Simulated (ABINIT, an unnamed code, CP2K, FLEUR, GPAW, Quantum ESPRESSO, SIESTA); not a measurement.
# Code comparison for BeO (P6_3mc, 4 atoms in the cell)

Self-consistent single point.

```
BeO
1.0
    2.71718     0.00000     0.00000
   -1.35859     2.35315     0.00000
    0.00000     0.00000     4.41322
Be O
2 2
Direct
  0.33333   0.66667   0.00016
  0.66667   0.33333   0.50016
  0.33333   0.66667   0.37734
  0.66667   0.33333   0.87734
```

Shared settings, as the unnamed code writes them: kpoints.mp_grid.grid = 9 9 5; scf.occupations.method = fixed. Potentials and cutoffs stand in the table.

```
code                                                                                                                                 model  pressure (GPa)  largest force (eV/Å)  gap on the mesh (eV)           cutoff
----------------  ------------------------------------------------------------------------------------------------------------------------  --------------  --------------------  --------------------  ---------------
SIESTA            LDA PW92, numerical atomic orbitals DZP, PseudoDojo LDA standard norm-conserving potentials (rewritten from UPF to PSML)          -11.67                 0.026                 7.359      grid 300 Ry
Quantum ESPRESSO                                                                       LDA (PZ), GBRV 1.5 ultrasoft (LDA) pseudopotentials          -11.73                 0.023                 7.363            40 Ry
CP2K                                                  LDA (Pade form), GPW, DZVP-MOLOPT-SR-GTH basis, GTH-PADE potentials (GTH_POTENTIALS)           -9.92                 0.008                 7.312      grid 600 Ry
GPAW                                                                         LDA (Perdew-Wang 92), GPAW PAW datasets LDA (gpaw-data 1.0.1)               –                 0.021                 7.322           950 eV
FLEUR                                                         LDA (Perdew-Zunger), all-electron FLAPW (FLEUR), scalar-relativistic valence               –                 0.024                 7.409  Kmax 4.1 1/bohr
unnamed                                                                                                LDA (PW92), PAW files made with PBE          -12.79                 0.023                 7.336          default
ABINIT                                                                                                  LDA (PW92), PAW (JTH v2.0 LDA PAW)          -12.83                 0.025                 7.330            24 Ha
```

Size of the force on each atom (eV/Å): Sizes of forces hide their directions. By symmetry all forces lie along c and are equal on like atoms, so those on Be and O should balance. CP2K's (0.008 and 0.003) do not: they carry a numerical error about as large as themselves, and the spread in the largest force given below rests on them.

```csv
code,Be1,Be2,O3,O4
SIESTA,0.026,0.026,0.025,0.025
Quantum ESPRESSO,0.023,0.023,0.023,0.023
CP2K,0.008,0.008,0.003,0.003
GPAW,0.020,0.020,0.021,0.021
FLEUR,0.024,0.024,0.024,0.024
unnamed code,0.023,0.023,0.023,0.023
ABINIT,0.025,0.025,0.025,0.025
```

A dash marks a value that a program does not give, or that is left out as unsure.

Gaps are read on the mesh.

The spread over the programs that give each value: pressure within 2.91 GPa; largest force within 0.018 eV/Å; gap on the mesh within 0.097 eV.

SIESTA and CP2K use small atom-centred bases, whose incompleteness enters pressures, forces and empty levels differently from a plane-wave cutoff. FLEUR treats all electrons, but the usual bases taken here (sphere radii, linearisation, local orbitals, empty states) were not tested for convergence, so the values are no reference for the others. The unnamed code's pressure is given at a fixed set of plane waves, as the other plane-wave codes print theirs; with its correction for the finite basis it is -12.08 GPa (the shift of 0.71 GPa shows how far the cutoff is from converged). The pressure of GPAW is left out: its cutoff lies under the one at which its stress was checked. The same LDA comes in different parametrisations, which differ slightly. In the pressure, SIESTA (by 1.12), Quantum ESPRESSO (by 1.06) and CP2K (by 2.88) lie more than 1 GPa from the median of the plane-wave programs.

The starting cell comes from a database of computed structures (which also holds hypothetical and non-ambient phases and stackings), without a prior relaxation at this level. Its lattice was rescaled by a random factor within 2.5 % of one.

Keys are those of the unnamed code.
